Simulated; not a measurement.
monoclinic HfO2: the defect Sr on the Hf site

Computed with PBE, PAW (plane waves to 420 eV). Cell: 96 sites, 2×2×2; final energies on a 2×2×2 shifted mesh. Site at the start: the Hf site. Energies of charged states are corrected for periodic images (point charge plus alignment at distant sites). Dielectric constants: PBE linear response of the host. Host gap at this level: 4.04 eV. A cell of this size leaves errors of a few tenths of an eV. The semilocal functional narrows the gap, so deep levels can fall outside it. Spin–orbit coupling is left out, which matters for these heavy elements. Only one starting moment was tried for each charge. The neutral defect, which has two holes, was run without spin polarisation only, so a state with parallel spins may lie lower.

Formation energies E_f are given with the Fermi level at the valence-band maximum. Chemical conditions: Hf-rich (Δμ(Hf) = 0.00 eV, Δμ(Sr) = -1.08 eV, bounded by SrHfO3 (Pnma); only phases computed here count, gases as isolated molecules at 0 K); O-rich (Δμ(Hf) = -10.38 eV, Δμ(Sr) = -6.27 eV, bounded by SrHfO3 (Pnma); only phases computed here count, gases as isolated molecules at 0 K). Reference phases: Hf: hcp Hf, Sr: fcc Sr.

| charge | moment (μB) | point group | largest move off a lattice site (Å) | image correction with alignment (eV) | E_f, Hf-rich (eV) | E_f, O-rich (eV) |
|---|---|---|---|---|---|---|
| +1* | 1.0 | C1 | 0.51 | – | – | – |
| 0† | not spin-polarised | – | 0.28 | 0.00 | 8.70 | 3.51 |
| −1† | 1.0 | – | 0.27 | 0.25 | – | – |
| −2 | not spin-polarised | C1 | 0.27 | 0.61 | 8.86 | 3.67 |

* At this level the carrier isn't localised at the defect: at charge +1 holes occupy the valence band. Such a state is shallow or no state of the defect, and this cell gives it no level.

† Not settled in this cell, so no level is given: charge 0: a level filled in part, carriers not clearly localised, level within 0.1 eV of a band edge or past it; charge −1: carriers not clearly localised.

Point groups are those of the whole cell at tolerances of 0.03 and 0.1 Å ("near" where only the looser one holds); none is given for unsettled states.

Flagged in the runs: a host whose relaxation on this sampling wasn't shown to rest, a strain field that reaches the edge of the cell.

All states together cost about 15 core-hours (a rough figure).
